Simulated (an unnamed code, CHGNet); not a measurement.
**CsCl-type TiCo: properties by level of theory**

Reference values: lattice constant a 2.995 Å (measured, room temperature, no zero-point or thermal correction; as tabulated in Yamada et al. (2019), arXiv:1910.09660); formation enthalpy -0.428 ± 0.009 eV/atom (measured, 298 K, copied from a table, unchecked, no zero-point or thermal correction; as tabulated in Wang et al. (2021), doi:10.1038/s41598-021-94550-5).

```tsv
level (code)	lattice constant a (Å)	formation enthalpy (eV/atom)
CHGNet 0.3.0	2.982	-0.464
PBE (unnamed code)	2.972	-0.381
PBE-D4 (unnamed code)	2.952	-0.376
HSE06 (unnamed code)	2.938	-0.097
```

Differences from the reference values (errors of the level alone only where the reference is corrected to a static lattice):

```
level         lattice constant a (%)  formation enthalpy (eV/atom)
------------  ----------------------  ----------------------------
CHGNet 0.3.0                   -0.43                        -0.036
PBE                            -0.77                        +0.047
PBE-D4                         -1.44                        +0.052
HSE06                          -1.90                        +0.331
```

Nearest: lattice constant a, not ranked (reference at room or unstated temperature); formation enthalpy, not ranked (one source).

Machine-learned potentials (CHGNet 0.3.0) are trained on DFT data: a solid inside that data is no test of them.

Caveats: exact exchange on metals is sensitive to the k mesh and can open a false gap (HSE06); the run warned that the count of filled bands differs between k points (HSE06). The unnamed code's density-functional and Hartree–Fock values are scalar-relativistic unless marked +SOC, with PAW data made under PBE.

The crystal itself was run without spin with PBE, PBE-D4, HSE06; a magnetic state was not tried in these runs.

Differences are worked out from the printed values.

Static lattice: no zero-point or thermal effects.

The unnamed code is an electronic-structure program.
